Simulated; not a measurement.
Base system: Sr$_{3}$BiN in the anti-perovskite structure (space group Pm-3m, No. 221; a = 5.2505 Å; a cell from a computed database, its experimental status unchecked).

Modification: an isotropic linear strain of −2.35 %, atoms relaxed at fixed cell.

Calculations: Kohn–Sham DFT with the PBE functional, run with PAW and 420 eV plane waves, no spin-orbit coupling, earlier PAW set.

Base, band edges from the VBM (valence, conduction): M -0.89, 2.04; R -1.57, 1.87; X -0.62, 1.47; Γ 0.00, 0.29 eV.

Problem. Give the band edges at the high-symmetry points of the new zone, measured from its valence-band maximum.

Solution. 
```tsv
point	valence edge (eV)	conduction edge (eV)
Γ	0.00	0.17
X	-0.62	1.44
M	-0.92	2.21
R	-1.64	1.89
```

The gap is 0.17 eV, direct at Γ.

Spin-orbit coupling, missing from the scalar runs, can matter with Bi. No phonon test of stability was made. The zero or small gap of Sr3BiN can change with the level of theory.
